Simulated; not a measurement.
End structure of the (000-1) surface of wurtzite ZnO, O-terminated, 2x2 with 2 OH on 4 top atoms (bottom of the slab: 2 H on 4 bottom sites):

```yaml
crystal:
  lattice:
    - [6.55898, 0.00000, 0.00000]
    - [-3.27949, 5.68024, 0.00000]
    - [0.00000, 0.00000, 31.00000]
  atoms:
    - { symbol: Zn, position: [0.33887, 0.16112, 0.30416] }
    - { symbol: Zn, position: [0.83142, 0.16857, 0.32381] }
    - { symbol: Zn, position: [0.33141, 0.66857, 0.32382] }
    - { symbol: Zn, position: [0.83886, 0.66112, 0.30416] }
    - { symbol: O, position: [0.16841, 0.33156, 0.33395] }
    - { symbol: O, position: [0.66525, 0.33473, 0.33509] }
    - { symbol: O, position: [0.16525, 0.83474, 0.33509] }
    - { symbol: O, position: [0.66842, 0.83157, 0.33395] }
    - { symbol: Zn, position: [0.16667, 0.33333, 0.39929] }
    - { symbol: Zn, position: [0.66667, 0.33333, 0.39929] }
    - { symbol: Zn, position: [0.16667, 0.83333, 0.39929] }
    - { symbol: Zn, position: [0.66667, 0.83333, 0.39929] }
    - { symbol: O, position: [0.33333, 0.16667, 0.41994] }
    - { symbol: O, position: [0.83333, 0.16667, 0.41994] }
    - { symbol: O, position: [0.33333, 0.66667, 0.41994] }
    - { symbol: O, position: [0.83333, 0.66667, 0.41994] }
    - { symbol: Zn, position: [0.33332, 0.16614, 0.48409] }
    - { symbol: Zn, position: [0.83325, 0.16621, 0.48458] }
    - { symbol: Zn, position: [0.33327, 0.66686, 0.48477] }
    - { symbol: Zn, position: [0.83335, 0.66679, 0.48427] }
    - { symbol: O, position: [0.16649, 0.33260, 0.50552] }
    - { symbol: O, position: [0.66652, 0.33256, 0.50553] }
    - { symbol: O, position: [0.16678, 0.83375, 0.50558] }
    - { symbol: O, position: [0.66675, 0.83377, 0.50557] }
    - { symbol: Zn, position: [0.16780, 0.33427, 0.56979] }
    - { symbol: Zn, position: [0.66769, 0.33441, 0.56974] }
    - { symbol: Zn, position: [0.16516, 0.83178, 0.57007] }
    - { symbol: Zn, position: [0.66529, 0.83167, 0.57012] }
    - { symbol: O, position: [0.33495, 0.16855, 0.59202] }
    - { symbol: O, position: [0.83493, 0.16856, 0.59199] }
    - { symbol: O, position: [0.33192, 0.66509, 0.59033] }
    - { symbol: O, position: [0.83195, 0.66507, 0.59036] }
    - { symbol: Zn, position: [0.32110, 0.13722, 0.65580] }
    - { symbol: Zn, position: [0.82107, 0.13726, 0.65577] }
    - { symbol: Zn, position: [0.34057, 0.68789, 0.65564] }
    - { symbol: Zn, position: [0.84062, 0.68790, 0.65567] }
    - { symbol: O, position: [0.16937, 0.33224, 0.67612] }
    - { symbol: O, position: [0.66941, 0.33225, 0.67613] }
    - { symbol: O, position: [0.15797, 0.82193, 0.67525] }
    - { symbol: O, position: [0.65793, 0.82195, 0.67522] }
    - { symbol: H, position: [0.33384, 0.16613, 0.25438] }
    - { symbol: H, position: [0.83384, 0.66616, 0.25438] }
    - { symbol: O, position: [0.15902, 0.33835, 0.72398] }
    - { symbol: H, position: [0.32725, 0.41653, 0.73127] }
    - { symbol: O, position: [0.65921, 0.33830, 0.72399] }
    - { symbol: H, position: [0.82744, 0.41616, 0.73126] }
```

Slab: 46 atoms with caps and adatoms; k 4x4x1, smearing 0.025 eV, dipole-corrected; single point; no symmetry held, on the structure that PBE left; no spin, no spin-orbit, no U. It is one candidate, not shown to be the stable structure of the face.

Problem. Give the highest filled level below the top vacuum level at the level r2SCAN, at the PBE geometry.

Solution. 5.22 eV

Problem. What gap of the slab on its k-mesh does r2SCAN, at the PBE geometry give?

Solution. 0.79 eV
